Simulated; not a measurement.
A 84-atom cell of Zr on the Si site in beta Si3N4, charge 0, off equilibrium (a step of a relaxation). Calculation: PBE, PAW (plane waves to 420 eV). 2×2×2 shifted k-points, no spin polarisation. The relaxation began from host sites, with small random moves.

```
84
Lattice="7.664 0.000 0.000 0.000 13.274 0.000 0.000 0.000 8.780" Properties=species:S:1:pos:R:3 pbc="T T T"
Zr     0.377     2.771     0.730
Si     1.387     5.587     0.733
Si     1.609     8.207     2.205
Si     2.223    11.743     0.731
Si     2.524     1.101     2.255
Si     3.586     3.918     2.205
Si     4.044     9.344     0.732
Si     5.220    12.110     0.731
Si     5.437     1.508     2.207
Si     5.972     5.222     0.734
Si     6.258     7.834     2.204
Si     7.449    10.591     2.196
N     -0.072     4.724     0.737
N     -0.002     8.864     2.199
N      1.167     2.117     2.430
N      1.386    11.291     2.198
N      1.481     6.473     2.219
N      2.406     0.216     0.731
N      2.442     8.650     0.732
N      2.678     4.350     0.732
N      3.855     2.204     2.216
N      3.827    11.069     0.732
N      4.850     8.853     2.205
N      5.159     4.688     2.185
N      5.241    13.050     2.205
N      6.135     6.941     0.731
N      6.207     1.915     0.731
N      6.641    11.095     0.731
Si     0.222     2.672     3.718
Si     1.388     5.477     3.659
Si     1.597     8.172     5.121
Si     2.242    11.700     3.670
Si     2.461     1.129     5.120
Si     3.614     3.935     5.121
Si     4.048     9.325     3.670
Si     5.218    12.101     3.668
Si     5.433     1.526     5.121
Si     6.045     5.101     3.647
Si     6.277     7.781     5.120
Si     7.444    10.569     5.121
N     -0.006     4.408     3.645
N     -0.008     8.840     5.121
N      1.032     2.137     5.120
N      1.379    11.260     5.121
N      1.409     6.431     5.122
N      2.502     0.137     3.690
N      2.442     8.647     3.671
N      2.792     4.443     3.667
N      3.830     2.208     5.120
N      3.843    11.039     3.673
N      4.860     8.798     5.121
N      5.212     4.654     5.122
N      5.266    13.063     5.121
N      6.251     6.839     3.647
N      6.279     1.983     3.663
N      6.636    11.081     3.661
Si     0.224     2.670     6.524
Si     1.387     5.477     6.585
Si     1.609     8.208     8.039
Si     2.242    11.699     6.571
Si     2.526     1.100     7.987
Si     3.586     3.918     8.039
Si     4.048     9.324     6.573
Si     5.218    12.100     6.574
Si     5.437     1.505     8.035
Si     6.044     5.100     6.597
Si     6.258     7.836     8.039
Si     7.449    10.591     8.045
N     -0.005     4.407     6.601
N     -0.002     8.864     8.044
N      1.172     2.118     7.809
N      1.387    11.290     8.044
N      1.481     6.473     8.026
N      2.501     0.136     6.551
N      2.442     8.646     6.573
N      2.793     4.445     6.576
N      3.855     2.205     8.028
N      3.842    11.039     6.568
N      4.849     8.854     8.038
N      5.160     4.685     8.060
N      5.235    13.049     8.037
N      6.250     6.838     6.596
N      6.280     1.982     6.581
N      6.636    11.082     6.582
```

### Question
Which atoms (counted from 1) feel the largest forces, and how much energy is released by the end of this relaxation?

### Answer

| atom | Fx | Fy | Fz | size (eV/Å) |
|---|---|---|---|---|
| Si29 | 0.09 | -0.11 | -0.13 | 0.20 |
| Si65 | 0.00 | 0.07 | 0.17 | 0.19 |
| Si57 | 0.07 | -0.05 | 0.15 | 0.17 |
| Si9 | 0.05 | 0.00 | -0.16 | 0.17 |
| Si5 | -0.08 | 0.06 | -0.08 | 0.13 |
Relaxation lowers the energy by 0.005 eV.
